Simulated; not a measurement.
This concerns the energy of one form of NaCl over another. The value is E(A) − E(B), in meV per atom.

A: NaCl (zinc blende, F-43m), 2 atoms in the cell; this is a structure built by hand that this text hasn't matched to a measured one, k-point mesh 10×10×10 on the run's own vectors.
```yaml
crystal:
  lattice:
    - [0.00000, 3.12695, 3.12695]
    - [3.12695, 0.00000, 3.12695]
    - [3.12695, 3.12695, 0.00000]
  atoms:
    - { symbol: Cl, position: [0.25000, 0.25000, 0.25000] }
    - { symbol: Na, position: [0.00000, 0.00000, 0.00000] }
```

B: NaCl (rock salt, Fm-3m), 2 atoms in the cell, k-point mesh 10×10×10 on the run's own vectors.
```
CELL_PARAMETERS angstrom
      0.00000     2.84620     2.84620
      2.84620     0.00000     2.84620
      2.84620     2.84620     0.00000
ATOMIC_POSITIONS crystal
  Na 0.00000 0.00000 0.00000
  Cl 0.50000 0.50000 0.50000
```

Plane-wave PAW calculations with the program, its default PAW set, cutoff 420 eV. The structures are at rest with PBE; other levels are single points on them. HSE06 runs on coarser k-point meshes, mended by the PBE difference between the two meshes. Neutral cells; Fermi-Dirac smearing of at most 0.05 eV in the solids, energies taken to zero width. The lattices are those relaxed with PBE, so at other levels the solids can be strained, which adds to the spread. A dispersion term (D3(BJ), or D4 for r2SCAN) was computed beside these levels and is taken off wherever the name lacks it. Nuclei at rest; no vibrational terms.

Question: What value does HSE06 give?

Answer: 75 meV/atom for A less B, so NaCl (rock salt, Fm-3m) (B) lies lower.

Question: What do the other levels give, and how wide is the spread?

Answer: 
```
Functional  value (meV/atom)  less HSE06
----------  ----------------  ----------
PBE                       67          -8
```

The levels span 8 meV/atom, from PBE (67) to HSE06 (75).
